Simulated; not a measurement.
The reference is Mg2Ge in the anti-fluorite structure (space group Fm-3m, No. 225; a = 6.367 Å).

The values are results of r2SCAN/PAW, no spin-orbit coupling, not measurements.

Base values:

```
Quantity              Result
-------------------  -------
Smallest direct gap  1.67 eV
```

One thing is altered: a hydrostatic pressure of 5 GPa.

Problem. What happens to the mean gap deformation potential ΔEg/Δln V?

Solution. The mean gap deformation potential ΔEg/Δln V is +0.8 eV.

Problem. What happens to the smallest direct gap?

Solution. The smallest direct gap grows by 0.476 eV to 2.14 eV.

Load acts through the strain it causes; cell and atoms are relaxed under it. Stability against distortions was not tested. Competing high-pressure phases were not computed.
